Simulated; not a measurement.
Base system: HfO$_{2}$ (space group P4_2/nmc, No. 137; a = 3.6044 Å, c = 5.2643 Å).

The other end (x = 1) is ZrO₂ (space group P4_2/nmc, No. 137): 11.54 Å³/atom, gap 4.04 eV; this end may not be an ambient phase.

Method: PBE (plane waves to 420 eV, PAW, spin-orbit coupling left out).

For the base:

```
Property   Result
--------  -------
Band gap  4.67 eV
```

Modification: a fraction x = 0.25 of the Hf sites is given to Zr, ordered in a cell of 12 atoms (starting symmetry P-4m2) and fully relaxed.

Starting cell:

```xyz
12
Lattice="-3.6083 0.0000 0.0000 0.0000 -3.6083 0.0000 0.0000 0.0000 10.5398" Properties=species:S:1:pos:R:3 pbc="T T T"
Hf     0.0000     0.0000     0.0000
Zr     0.0000     0.0000     5.2699
Hf    -1.8041    -1.8041     2.6349
Hf    -1.8041    -1.8041     7.9048
O      0.0000    -1.8041     1.0184
O      0.0000    -1.8041     6.2882
O      0.0000    -1.8041     3.6533
O      0.0000    -1.8041     8.9232
O     -1.8041     0.0000     1.6166
O     -1.8041     0.0000     6.8865
O     -1.8041     0.0000     4.2515
O     -1.8041     0.0000     9.5214
```

### Question
What happens to the band gap?

### Answer
The band gap drops by 0.32 eV, from 4.67 eV to 4.35 eV.

### Question
Predict the new gap character.

### Answer
The gap character (in this cell's own zone, which can be folded) amounts to direct at Γ.

### Question
What happens to the valence-band top at Γ?

### Answer
The valence-band top at Γ (three highest levels, from the VBM) is 0.00, 0.00, -0.07 eV.

### Question
How does this affect the deviation of the volume from the linear?

### Answer
The deviation of the volume from the linear (Vegard-type) interpolation comes out as 0.0 %.

These are small ordered cells, not random alloys; other orderings at the same x differ. Spin-orbit coupling, missing from the scalar runs, can matter with Hf. No phonon test of stability was made. This is not the structure that HfO2 has at room temperature and ambient pressure. This is not the structure that ZrO2 has at room temperature and ambient pressure. Labels are those of the standard path for the cell's own space group.

The program is a first-principles code.
